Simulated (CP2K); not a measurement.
Input and output of a self-consistent single point for LiBeSb (P1, 6 atoms in the cell) (CP2K).

Method: LDA (Pade form), GPW, DZVP-MOLOPT-SR-GTH basis, GTH-PADE potentials (GTH_POTENTIALS) (CP2K 2026.2).

The change in words: atoms moved at random. Reference geometry:
```yaml
crystal:
  lattice:
    - [4.17243, 0.00000, 0.00000]
    - [-2.08622, 3.61343, 0.00000]
    - [0.00000, 0.00000, 6.78079]
  atoms:
    - { symbol: Li, position: [0.00000, 0.00000, 0.65260] }
    - { symbol: Li, position: [0.00000, 0.00000, 0.15260] }
    - { symbol: Be, position: [0.66667, 0.33333, 0.50723] }
    - { symbol: Be, position: [0.33333, 0.66667, 0.00723] }
    - { symbol: Sb, position: [0.66667, 0.33333, 0.89018] }
    - { symbol: Sb, position: [0.33333, 0.66667, 0.39018] }
```

Reference input (self-consistent single point, DFT LDA (Pade form), GPW, DZVP-MOLOPT-SR-GTH basis, GTH-PADE potentials (GTH_POTENTIALS)): CUTOFF = 600 Ry; REL_CUTOFF = 50 Ry; SMEAR/METHOD = FERMI_DIRAC; ELECTRONIC_TEMPERATURE = 580.23 K; KPOINTS/SCHEME = MONKHORST-PACK 9 9 5; XC_FUNCTIONAL = PADE; Li/BASIS_SET = DZVP-MOLOPT-SR-GTH; Li/POTENTIAL = GTH-PADE-q3; Be/BASIS_SET = DZVP-MOLOPT-SR-GTH; Be/POTENTIAL = GTH-PADE-q4; Sb/BASIS_SET = DZVP-MOLOPT-SR-GTH; Sb/POTENTIAL = GTH-PADE-q5. This run's input differs from it in these lines:

```diff
@@ -69,8 +69,8 @@
       SCALED
-      Li       0.00000000     0.00000000     0.65260000
-      Li       0.00000000     0.00000000     0.15260000
-      Be       0.66666700     0.33333300     0.50723000
-      Be       0.33333300     0.66666700     0.00723000
-      Sb       0.66666700     0.33333300     0.89018000
-      Sb       0.33333300     0.66666700     0.39018000
+      Li       0.00196000    -0.00103900     0.64080800
+      Li       0.01935100     0.01371700     0.14945600
+      Be       0.64762100     0.33287200     0.51681100
+      Be       0.33801700     0.68044600     0.01495900
+      Sb       0.68550900     0.33816500     0.89080700
+      Sb       0.30754300     0.63583900     0.38717800
     &END COORD
```

The program printed (abridged):

```
 SCF WAVEFUNCTION OPTIMIZATION

  Step     Update method      Time    Convergence         Total energy    Change
     1 NoMix/Diag. 0.40E+00      -     1.32809489       -55.6561275163 -5.57E+01
     2 Broy./Diag. 0.40E+00      -     0.01703165       -55.0765503424  5.80E-01
     3 Broy./Diag. 0.40E+00      -     0.04734480       -54.9636412634  1.13E-01
     4 Broy./Diag. 0.40E+00      -     0.01201991       -54.9817925946 -1.82E-02
     5 Broy./Diag. 0.40E+00      -     0.00961234       -54.9952274024 -1.34E-02
     6 Broy./Diag. 0.40E+00      -     0.00781812       -55.0129418650 -1.77E-02
   [... 8 lines left out ...]
    15 Broy./Diag. 0.40E+00      -     0.00000113       -55.0218906007 -5.21E-07
    16 Broy./Diag. 0.40E+00      -     0.00000017       -55.0218911298 -5.29E-07
    17 Broy./Diag. 0.40E+00      -     0.00000024       -55.0218916736 -5.44E-07
    18 Broy./Diag. 0.40E+00      -     0.00000002       -55.0218918873 -2.14E-07
  *** SCF run converged in    18 steps ***

  Overlap energy of the core charge distribution:               0.00000000004375
  Self energy of the core charge distribution:                -64.37609110578978
  Core Hamiltonian energy:                                      6.41988293627948
  Hartree energy:                                              14.58548915440113
  Exchange-correlation energy:                                -11.65117283145910
  Electronic entropic energy:                                  -0.00000004078471
  Fermi energy:                                                 0.19408471610374

  Total energy:                                               -55.02189188730923
  Total energy (extrapolated to T->0):                        -55.02189186691687

                     Mulliken Population Analysis

   [... lines left out ...]

 STRESS| Analytical stress tensor [bar]
 STRESS|                        x                   y                   z
 STRESS|      x       -2.90269135585E+04  -4.03214596102E+02  -2.73356327346E+02
 STRESS|      y       -4.03214596102E+02  -2.55849853686E+04  -1.62564109919E+03
 STRESS|      z       -2.73356327346E+02  -1.62564109919E+03  -2.86648672000E+04
 STRESS| 1/3 Trace                                            -2.77589220423E+04
```

The run converged in 18 iterations. Against the reference run the free energy goes up by 17.8 meV/atom, the pressure goes from -3.07 to -2.78 GPa, the largest force goes from 0.028 to 0.726 eV/Å and the gap on the mesh goes from 1.022 to 0.976 eV.

The starting cell comes from a database of computed structures (which also holds hypothetical and non-ambient phases and stackings), without a prior relaxation at this level. For this run, on top of that: atoms moved at random. Spin-orbit coupling is off. Values carry the incompleteness of an atom-centred basis.

Cost on one core of a shared machine: roughly 60 s.
